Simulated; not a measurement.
## TaP (space group P-6m2, No. 187; a cell from a computed database, its experimental status unchecked)

```cif
data_PTa
_chemical_formula_sum 'Ta1 P1'
_space_group_name_H-M_alt 'P-6m2'
_space_group_IT_number 187
_space_group_name_Hall 'P -6 2'
_cell_length_a 3.28177
_cell_length_b 3.28177
_cell_length_c 3.31708
_cell_angle_alpha 90.000
_cell_angle_beta 90.000
_cell_angle_gamma 120.000
loop_
_atom_site_label
_atom_site_type_symbol
_atom_site_symmetry_multiplicity
_atom_site_Wyckoff_symbol
_atom_site_fract_x
_atom_site_fract_y
_atom_site_fract_z
_atom_site_occupancy
Ta1 Ta 1 e 0.66667 0.33333 0.00000 1
P1 P 1 b 0.00000 0.00000 0.50000 1
```

All numbers come from PBEsol, spin-orbit coupling left out. Settings: 16×16×14 k-points, 0.05 eV Fermi–Dirac smearing.

The volume per atom is 15.47 Å³. The density is 11.37 g/cm³, the band gap is zero and the total energy is -5274.298 eV/atom (σ→0; compares only within this code and set-up).

No phonon test of stability was made. The final runs are not spin-polarised. The highest filled and lowest empty bands overlap by 0.52 eV, so this cell is metallic at this level.
